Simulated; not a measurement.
The reference is CdSiP2 in the chalcopyrite structure (space group I-42d, No. 122).

```
CdSiP2
1.0
   -2.86200     2.86200     5.29109
    2.86200    -2.86200     5.29109
    2.86200     2.86200    -5.29109
Cd Si P
2 2 4
Direct
  0.75000   0.25000   0.50000
  0.00000   0.00000   0.00000
  0.25000   0.75000   0.50000
  0.50000   0.50000   0.00000
  0.17061   0.12500   0.54561
  0.57939   0.62500   0.45439
  0.37500   0.82939   0.95439
  0.87500   0.42061   0.04561
```

Cartesian axes are those of the cell as printed.

Levels (PAW, earlier PAW set): PBE (420 eV, no spin-orbit coupling); HSE06 (420 eV, spin-orbit coupling left out).

Its gap is 1.42 eV with PBE and 2.06 eV with HSE06.

Perturbation: compressive biaxial strain of 0.85 % in the plane normal to [001], as in epitaxy on a mismatched substrate; the out-of-plane cell vector and the atoms relax.

With PBE the gap becomes 1.50 eV.

**Question.** If the HSE06 correction stayed the same, what would the HSE06 gap be, and what does the HSE06 run give?

**Answer.** A rigid correction of +0.64 eV gives 2.14 eV. The HSE06 run gives 2.15 eV, so the two effects roughly add.

Single points use the geometry relaxed with PBE. Whether these cells are dynamically stable was not tested.
